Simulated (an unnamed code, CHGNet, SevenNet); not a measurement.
## MoSi2 (P6₂22, No. 180, 9 atoms in the cell; start mp-8938; a measured phase of this formula has another space group): lattice parameter c by level of theory

No measured value is used here.

| level (code) | value (Å) |
|---|---|
| CHGNet 0.3.0 | 6.650 |
| CHGNet-r²SCAN | 6.573 |
| SevenNet-0 | 6.519 |
| LDA (unnamed code) | … |
| PBE (unnamed code) | 6.609 |
| PBEsol (unnamed code) | … |
| PBE-D3(BJ) (unnamed code) | 6.545 |
| PBE-D4 (unnamed code) | 6.554 |

Task: Fill in the missing entries.

Result: 
- LDA (unnamed code), value (Å): 6.531
- PBEsol (unnamed code), value (Å): 6.566

CHGNet 0.3.0, CHGNet-r²SCAN, SevenNet-0, LDA, PBE, PBEsol, PBE-D3(BJ), PBE-D4: the relaxation could not lower the start's symmetry, so the cell can be a saddle point above a distorted one. The unnamed code's density-functional and Hartree–Fock values are scalar-relativistic unless marked +SOC, with PAW data made under PBE.

Machine-learned potentials (CHGNet 0.3.0, CHGNet-r²SCAN, SevenNet-0) are trained on DFT data: a solid inside that data is no test of them.

A start named mp-… is a Materials Project structure, which need not be a measured phase.
